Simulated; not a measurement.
# BP, thickness series

The reference is BP in the zinc blende structure (space group F-43m, No. 216).

```xyz
2
Lattice="0.0000 2.2741 2.2741 2.2741 0.0000 2.2741 2.2741 2.2741 0.0000" Properties=species:S:1:pos:R:3 pbc="T T T"
P      3.4112     3.4112     3.4112
B      0.0000     0.0000     0.0000
```

Cartesian axes are those of the cell as printed.

Free-standing slabs (2 atom(s) a layer) normal to [110] with 15 Å of vacuum; in-plane cell held at bulk.

Calculations: unnamed code, PBE, PAW, cutoff 420 eV, without spin-orbit coupling, earlier PAW set.

Notes on the quantities. excess energy per area of both faces: slab less bulk energy over the cell's area: twice a surface energy; uncertain by up to 0.07 J/m²; layer's space group: with vacuum.

```csv
change,excess energy per area of both faces,band gap,layer's space group,thickness between the outermost nuclei,shortest interatomic distance
base,–,1.25 eV,–,–,1.969 Å
1 layer,–,zero,Pmm2 (No. 25),–,1.764 Å
2 layers,2.73 J/m²,1.37 eV,Pmn2_1 (No. 31),1.78 Å,1.856 Å
3 layers,4.0 J/m²,zero,Pmm2 (No. 25),3.54 Å,1.922 Å
4 layers,3.87 J/m²,0.63 eV,Pmn2_1 (No. 31),5.10 Å,1.893 Å
5 layers,3.94 J/m²,0.55 eV,Pmm2 (No. 25),6.72 Å,1.899 Å
6 layers,3.91 J/m²,0.50 eV,Pmn2_1 (No. 31),8.31 Å,1.895 Å
7 layers,___,___,Pmm2 (No. 25),9.92 Å,___
```

Some entries are withheld; estimate them.


- 7 layers, excess energy per area of both faces: 3.92 J/m²
- 7 layers, band gap: 0.24 eV
- 7 layers, shortest interatomic distance: 1.896 Å

Slab and bulk use different k-meshes, which limits the precision of the excess energy. No phonon test of stability was made. The final runs are not spin-polarised. The zero or small gap of BP can change with the level of theory.
